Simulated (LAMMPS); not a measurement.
Atomistic model of a symmetric tilt boundary about [1-10] in CdTe (zinc blende), boundary plane (338) of one grain on (-3-38) of the other.

Model: classical force field (static), pair style sw, file CdTeZnSeHgS0.sw; code LAMMPS.

Starting crystal:

```
CdTe
1.0
    6.47800     0.00000     0.00000
    0.00000     6.47800     0.00000
    0.00000     0.00000     6.47800
Cd Te
4 4
Direct
  0.00000   0.00000   0.00000
  0.00000   0.50000   0.50000
  0.50000   0.00000   0.50000
  0.50000   0.50000   0.00000
  0.25000   0.25000   0.75000
  0.25000   0.75000   0.25000
  0.75000   0.25000   0.25000
  0.75000   0.75000   0.75000
```

**Question.** What does the simulation give for the disorientation (full cubic symmetry), the largest excess energy of an atom, the boundary energy (lowest found)?

**Answer.** disorientation (full cubic symmetry): 55.88 °; largest excess energy of an atom: 0.51 eV; boundary energy (lowest found): 0.687 J/m².

Caution: the lowest energy was reached by 1 of 152 starts, so a lower structure may have been missed. Caution: in zinc blende a boundary also has a polarity, which the axes of the two grains fix.
